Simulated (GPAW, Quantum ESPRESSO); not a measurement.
**Code comparison for CeZnAgP2 (P3m1, 5 atoms in the cell)**

Self-consistent single point.

```
CeZnAgP2
1.0
    4.17054     0.00000     0.00000
   -2.08527     3.61179     0.00000
    0.00000     0.00000     6.74151
Ce Zn Ag P
1 1 1 2
Direct
  0.33333   0.66667   0.00697
  0.66667   0.33333   0.63044
  0.00000   0.00000   0.36409
  0.00000   0.00000   0.75226
  0.66667   0.33333   0.24626
```
Moments meant for the start (each program seeds them in its own way; μB, in the order of the atoms Ce Zn Ag P P): 1.0 0.0 0.0 0.0 0.0.

All programs got the same cell, k-point mesh and kind of occupations, and the same starting moments (in GPAW's words: spinpol = true; kpts = 6 6 3; mesh shift (steps) = 0 0 0; occupations.name = methfessel-paxton; occupations.width = 0.1 eV; occupations.order = 0); potentials, basis and cutoffs are each program's usual ones.

```csv
code,model,pressure (GPa),largest force (eV/Å),size of the net moment (μB/atom),cutoff
GPAW,"LDA (Perdew-Wang 92), GPAW PAW datasets LDA (gpaw-data 1.0.1)",-6.77,0.168,0.00,850 eV
Quantum ESPRESSO,"LDA (PZ), SSSP 1.1.2 efficiency (PBE) pseudopotentials",-6.20,0.248,0.20,60 Ry
```

Size of the force on each atom (eV/Å):

```tsv
code	Ce1	Zn2	Ag3	P4	P5
GPAW	0.061	0.007	0.059	0.168	0.162
Quantum ESPRESSO	0.096	0.067	0.052	0.225	0.248
```

The spread over the programs that give each value: pressure within 0.57 GPa; largest force within 0.080 eV/Å; size of the net moment within 0.20 μB/atom.

The starting cell comes from a database of computed structures (which also holds hypothetical and non-ambient phases and stackings), without a prior relaxation at this level. On GPAW's run: Spin-orbit coupling is off. The starting moments vanished: the run ended non-magnetic, which need not be the lowest state. The f electrons are in the valence without U or exact exchange, which can misplace them near the Fermi level. Spin-orbit terms, which matter for f shells, are left out. With a pressure of about -7 GPa the cell is away from its equilibrium volume at this level.

**Question.** Why do the programs differ, and what cannot be compared?

**Answer.** The runs ended in different magnetic states: GPAW's is non-magnetic, while Quantum ESPRESSO's keeps a net moment of 0.20 μB/atom, mostly on Ce. Their forces and pressures therefore don't compare the programs on one state. Differences can also come from the potentials (Quantum ESPRESSO's were made for PBE, GPAW's for LDA) and from what each basis and cutoff leave unconverged. The valence holds different numbers of electrons (GPAW 51, Quantum ESPRESSO 61). The zero of total energies and Fermi levels follows the potentials and each program's conventions, so they are not compared here. Site moments depend on each program's spheres or projections; the total moment of the cell does not.

Left out of this page: unnamed code (with a known weakness of the program).

Keys are those of the unnamed code.
